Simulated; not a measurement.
CH3 on several surfaces, relaxed from the starting site that PBE finds strongest, against CH4(g) − ½ H2(g): adsorption energy (eV) by functional, in the program (plane waves, PAW). The sites named are the starting ones, not always those where CH3 ended: on W, for one, it slid from the bridge into a three-fold hollow, and on Cu and Mo atoms also moved by over 1 Å in the relaxation. All structures are PBE's; the other columns are single points with references at the same level. No spin-orbit coupling, Hubbard U or dispersion.

```
system                                                                                     PBE   RPBE  r2SCAN
---------------------------------------------------------------------------------------  -----  -----  ------
fcc Pt (111), top Pt, 27 Å² an adsorbate                                                  0.48   0.65    0.31
hcp Co, ferromagnetic (0001), hollow Co-Co-Co, 22 Å² an adsorbate                         0.53   0.88       –
fcc Pd (111), bridge Pd-Pd, 27 Å² an adsorbate                                            0.72   0.89    0.55
bcc W (110), bridge W-W, 29 Å² an adsorbate                                              -0.01   0.29   -0.18
bcc Ta (110), top Ta, 31 Å² an adsorbate                                                 -0.07   0.19   -0.31
hcp Ti (0001), hollow Ti-Ti-Ti, 30 Å² an adsorbate                                       -0.28  -0.05   -0.56
bcc Mo (110), bridge Mo-Mo, 28 Å² an adsorbate                                            0.03   0.31   -0.12
fcc Ni, ferromagnetic (111), hollow Ni-Ni-Ni over Ni at depth 4.0 Å, 21 Å² an adsorbate   0.59   0.93       –
fcc Cu (100), top Cu, 26 Å² an adsorbate                                                  1.00   1.22    0.82
```

The rows are a random draw from the class, without slabs that broke up and higher cuts of a face. Mean shift from PBE over these rows: RPBE 0.26 eV (from 0.16 to 0.35, 9 rows); r2SCAN -0.19 eV (from -0.28 to -0.15, 7 rows).

The program is a code for electronic structure.
